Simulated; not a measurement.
Input and output of a self-consistent single point for a (110) slab of MoSi2 (cut from a parent of space group no. 139; 18 atoms in the cell).

Level of theory: LDA (PW92), PAW files made with PBE (plane waves).

```xyz
18
Lattice="4.5396 0.0000 0.0000 0.0000 7.8500 0.0000 0.0000 0.0000 14.5396" Properties=species:S:1:pos:R:3 pbc="T T T"
Si     1.0885     6.5216     4.9271
Si     3.3875     5.2321     5.0131
Si     3.3893     2.6799     5.0234
Si     1.2054     1.3104     4.9988
Si     3.3477     6.5446     7.2644
Si     1.2225     5.2507     7.2198
Si     1.0718     2.6265     7.2765
Si     3.3628     1.2547     7.3142
Si     1.1352     6.5702     9.6045
Si     3.3810     5.2587     9.5670
Si     3.4450     2.6174     9.5169
Si     1.1431     1.2937     9.5338
Mo     3.4322    -0.0013     5.0772
Mo     1.1193     3.8944     4.9454
Mo     1.0593    -0.0533     7.2482
Mo     3.4133     3.8735     7.2403
Mo     3.4498     0.0517     9.5733
Mo     1.2029     3.9495     9.5125
```

Reference input (self-consistent single point, DFT, LDA (PW92), plane waves, PAW files made with PBE): basis.ecutwfc = 420 eV; kpoints.mp_grid.grid = 5 3 1; hamiltonian.xc = lda; hamiltonian.pseudopotentials = {kind: paw} (the program's default PAW files); scf.occupations.method = gaussian; scf.occupations.width = 0.2 eV; efield.axis = 3; efield.dipole_correction = true. This run's input differs from it in these lines:

Input:
```diff
@@ -27,3 +27,3 @@
 kpoints:
-  mp_grid: { grid: [5, 3, 1] }
+  mp_grid: { grid: [5, 3, 1], shift: [0.5, 0.0, 0.0] }
 hamiltonian:
```

The program printed (abridged):

```
SCF iter   1: F=—  HF=-36368.850829 eV  |F-HF|=—  |Δ(HF+E_count)|=         —  Δρ=5.81e-2  dr2=4.45e1  ethr=3.10e-3  p=0.000 e·Å  D=7.48e-5 V/Å  ΔV_dip=-0.00 eV  dr2_dipole=1.75e-2  V_vac-E_F(+/−)=6.66/6.67 eV  ⟨swp⟩=11.0  Hψ=4021  notcnv=0
all-band conjugate gradients solve this SCF's bands
efield: sawtooth ramp at fractional position 0.9497 (placed from the atoms, in the widest stretch of the axis that holds none …
   [... lines left out ...]
WARN: efield: at this solve's end the planar-averaged density reaches 3.95e-4 e/Å³ inside the ramp window [0.8809, 0.1185] (bound 1e-5 e/Å³) …
SCF 1 converged in 11 iterations: F = -36359.775176 eV  dr2 = 2.36e-8
Free energy (F): -36359.775176 eV
Internal energy: -36359.576313 eV  (E = F + TS)
E sigma→0 (E₀):  -36359.675745 eV
Entropy (-TS):   -0.198864 eV (-11.048 meV/atom)
Fermi energy:    4.989167 eV
Dipole field:    D = 0.000162 V/Å  (p = 0.000465 e·Å, saw-weighted, corrected)
Work function:   Φ+ = withheld (plateau slope 5.1e-2 eV/Å)   Φ− = withheld (plateau slope 2.5e-2 eV/Å)
Levels:          The Fermi level and band energies are counted from a zero that moves with the ramp; work functions are not
Vacuum region:   at the solve's end the planar-averaged density reaches 3.95e-4 e/Å³ inside the ramp window [0.8809, 0.1185] (bound 1e-5 e/Å³)
--- Forces (eV/Å), atoms counted from 1 ---
  atom   1  Si     0.32071423     0.32482553     0.15813062
   [... lines left out ...]
  atom  12  Si     0.17322584     0.11322863    -0.03096276
  atom  13  Mo    -0.42757853    -0.05730046     1.01603722
  atom  14  Mo     0.14254376     0.37525937     2.10271905
  atom  15  Mo     0.97843774     0.51587643     0.38022524
  atom  16  Mo    -0.36910082     0.76188586     0.59204739
  atom  17  Mo    -0.55554183    -0.65950559    -1.99496919
  atom  18  Mo    -0.53119135    -0.30037052    -1.71506938
```

The run converged in 11 iterations. Against the reference run the free energy stays essentially unchanged (within 1 meV/atom) and the largest force goes from 2.210 to 2.173 eV/Å.

The starting cell has typed, rounded lattice constants, without a prior relaxation at this level. The slab is cut from that crystal, and its faces are unrelaxed. Its atoms were displaced at random. Spin polarisation is off. Forces in this geometry exceed 1 eV/Å.

Cost on one core of a shared machine: roughly 30 s.
